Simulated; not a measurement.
Here is the system:

```
CELL_PARAMETERS angstrom
      0.00000     2.76024     2.67707
      2.76024     0.00000     2.67707
      2.76024     2.76024     0.00000
ATOMIC_POSITIONS crystal
  Al 0.00000 0.00000 0.00000
  P  0.75000 0.75000 0.75000
```

Method: r2SCAN with spin-orbit coupling, rigid bands (plane waves, PAW). Condition of this run: uniaxial stress zz = 2 GPa (compression positive) (the target of the relaxation). How the cell was made: cell and atoms relaxed with r2SCAN, then loaded as said.

Task: Predict the electron conductivity mass (n e² τ/σ) at 300 K, by direction if it differs.

Result: 0.28 (x), 0.28 (y), 0.76 (z) mₑ.

Task: Predict the hole conductivity mass (n e² τ/σ) at 300 K, by direction if it differs.

Result: 0.65 (x), 0.65 (y), 0.52 (z) mₑ.

Task: And the band gap?

Result: 1.70 eV at this level; semilocal functionals usually fall short of the measured gap.

Rigid bands, one relaxation time for all states, no polarons.
